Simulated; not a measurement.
zinc blende GaSb, (001) cell, strained to InSb +1.0% (held in plane at the lattice of InSb strained by +1 %): strain +7.94 and +7.94 % in plane, -7.34 % along the normal after relaxing.

```yaml
crystal:
  lattice:
    - [4.74343, 0.00000, 0.00000]
    - [0.00000, 4.74343, 0.00000]
    - [0.00000, 0.00000, 5.75905]
  atoms:
    - { symbol: Ga, position: [0.00000, 0.00000, 0.00000] }
    - { symbol: Sb, position: [0.50000, 0.00000, 0.25000] }
    - { symbol: Ga, position: [0.50000, 0.50000, 0.50000] }
    - { symbol: Sb, position: [0.00000, 0.50000, 0.75000] }
```

Values marked by level come from PBE (plane waves to 420 eV, PAW); r2SCAN (plane waves to 500 eV, PAW); HSE06 (plane waves to 420 eV, PAW). Geometries and values that name no level are of the first. Spin–orbit coupling is left out; with elements this heavy it can move edges by tenths of an eV. Its k-point mesh 7×7×5, Fermi–Dirac width 0.01 eV. HSE06 ran on meshes of its own (4×4×4); its edges and gaps are taken over the mesh and over extra points off it, mostly where PBE has its edges.

All levels ran on one geometry.

```json
[
 {"level": "PBE", "mesh": "7×7×5", "gap (eV)": "closed, bands overlapping by 0.3", "valence edge over the mean potential (eV)": "–", "conduction edge (eV)": "–"},
 {"level": "r2SCAN", "mesh": "7×7×5", "gap (eV)": "closed, bands overlapping by 0.1", "valence edge over the mean potential (eV)": "–", "conduction edge (eV)": "–"},
 {"level": "HSE06", "mesh": "4×4×4", "gap (eV)": "(withheld)", "valence edge over the mean potential (eV)": "(withheld)", "conduction edge (eV)": "(withheld)"}
]
```

Question: Complete the blanks.

Answer: 
- HSE06, gap (eV): 0.14
- HSE06, valence edge over the mean potential (eV): 1.74
- HSE06, conduction edge (eV): 1.88
